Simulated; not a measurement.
Consider ZrSi₂ (space group Cmcm, No. 63; a = 3.689 Å, b = 14.858 Å, c = 3.667 Å).

The other end (x = 1) is TiSi₂ (space group Cmcm, No. 63): 14.16 Å³/atom, gap zero.

Computed with r2SCAN, no SOC.

For the base:

| Quantity | Value |
|---|---|
| Volume per atom | 16.75 Å³ |

Perturbation: a fraction x = 0.25 of the Zr sites is given to Ti, ordered in a cell of 12 atoms (starting symmetry Pm) and fully relaxed.

Starting cell:

```xyz
12
Lattice="0.0000 0.0000 3.6190 -7.2812 0.0000 0.0000 1.8203 -7.3324 0.0000" Properties=species:S:1:pos:R:3 pbc="T T T"
Si    -5.4609    -6.5738     2.7143
Si    -1.8203    -6.5738     2.7143
Si    -3.6406    -0.7585     0.9048
Si     0.0000    -0.7585     0.9048
Si    -3.6406    -3.6633     2.7143
Si     0.0000    -3.6633     2.7143
Si    -5.4609    -3.6690     0.9048
Si    -1.8203    -3.6690     0.9048
Zr    -5.4609    -1.5521     2.7143
Zr    -1.8203    -1.5521     2.7143
Zr    -3.6406    -5.7803     0.9048
Ti     0.0000    -5.7803     0.9048
```

What happens to the mixing energy?

The mixing energy amounts to +0.01 eV/atom (to 0.01 eV only: unlike meshes or grids).

Estimate the effect on the volume per atom.

The volume per atom shrinks by 0.61 Å³ to 16.14 Å³.

Each cell is one ordered arrangement of few atoms, which overstates ordering effects compared with a random alloy. Whether these cells are dynamically stable was not tested. All final runs are without spin polarisation.
